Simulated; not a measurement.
Response to strain in LiF

The parent structure is LiF in the rock salt structure (space group Fm-3m, No. 225).

```
CELL_PARAMETERS angstrom
      0.00000     2.00393     2.00393
      2.00393     0.00000     2.00393
      2.00393     2.00393     0.00000
ATOMIC_POSITIONS crystal
  Li 0.00000 0.00000 0.00000
  F  0.50000 0.50000 0.50000
```

Cartesian axes are those of the cell as printed.

Strains are applied to the cell and any free atomic positions relax; under biaxial strain the out-of-plane vector relaxes too.

Method: PBEsol (plane waves to 420 eV, PAW, without spin-orbit coupling).

Notes on the quantities. in-plane stress: mean in-plane stress (compression positive).

```csv
case,in-plane stress,ratio −ε⊥/ε∥,band gap
base,–,–,9.05 eV
"biaxial strain −2.50 %, plane normal [111], relaxed out of plane",+4.8 GPa,0.39,9.35 eV
"biaxial strain −1.67 %, plane normal [111], relaxed out of plane",+3.1 GPa,0.39,9.25 eV
"biaxial strain −1.25 %, plane normal [111], relaxed out of plane",+2.3 GPa,0.39,9.20 eV
"biaxial strain −0.42 %, plane normal [111], relaxed out of plane",+0.7 GPa,–,9.10 eV
"biaxial strain +0.42 %, plane normal [111], relaxed out of plane",-0.7 GPa,–,8.97 eV
"biaxial strain +0.83 %, plane normal [111], relaxed out of plane",-1.4 GPa,0.41,8.89 eV
"biaxial strain +1.67 %, plane normal [111], relaxed out of plane",-2.7 GPa,0.41,8.74 eV
"biaxial strain +2.08 %, plane normal [111], relaxed out of plane",-3.3 GPa,0.41,8.66 eV
"biaxial strain +2.50 %, plane normal [111], relaxed out of plane",-3.9 GPa,0.41,8.59 eV
```

Gaps are Kohn–Sham eigenvalue differences; semilocal functionals usually give less than the measured gap. No phonon test of stability was made.

The program is an electronic-structure code.
